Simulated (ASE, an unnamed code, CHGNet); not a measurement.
## Lattice parameter c of L1₀ (CuAu-type) CuAu: levels of theory against measurement

Reference value: 3.67 Å (measured, temperature not stated, no zero-point or thermal correction; as tabulated in Mehl et al. (2016), arXiv:1607.02532).

```csv
level (code),value (Å),difference (%)
EMT (ASE),3.581,-2.43
CHGNet-r²SCAN (CHGNet),3.462,-5.67
LDA (unnamed code),3.547,-3.35
PBE (unnamed code),3.661,-0.25
PBE-D3(BJ) (unnamed code),3.578,-2.51
r²SCAN (unnamed code),3.586,-2.29
PBE0 (unnamed code),3.522,-4.03
```

Leaving aside EMT, which can be fitted to such values or carry a doubt: The reference's temperature isn't stated, so close values are not ranked against it. Off by more than 1.75 % (a bound picked here): CHGNet-r²SCAN (-5.67 %), LDA (-3.35 %), PBE-D3(BJ) (-2.51 %), r²SCAN (-2.29 %), PBE0 (-4.03 %). PBE0 was run on a coarser k mesh (10×10×8) than the other density-functional levels (20×20×16), so part of its miss can come from the mesh.

The reference has no zero-point or thermal correction, while the calculations are for a static lattice, so the differences are not the levels' errors alone. A static lattice is as a rule a little smaller than the measured one.  Density-functional levels without +SOC have no spin–orbit coupling. Cutoffs and k meshes differ between the levels. The unnamed code's density-functional and Hartree–Fock values are scalar-relativistic unless marked +SOC, with PAW data made under PBE.

Empirical potentials (EMT) are fitted to chosen data, which need not cover the solid at hand: agreement can be built in, and what lay outside the fit can be far off. Machine-learned potentials (CHGNet-r²SCAN) are trained on DFT data, which may include these solids.

Differences are worked out from the printed values.

The unnamed code is a quantum-chemistry and plane-wave program.
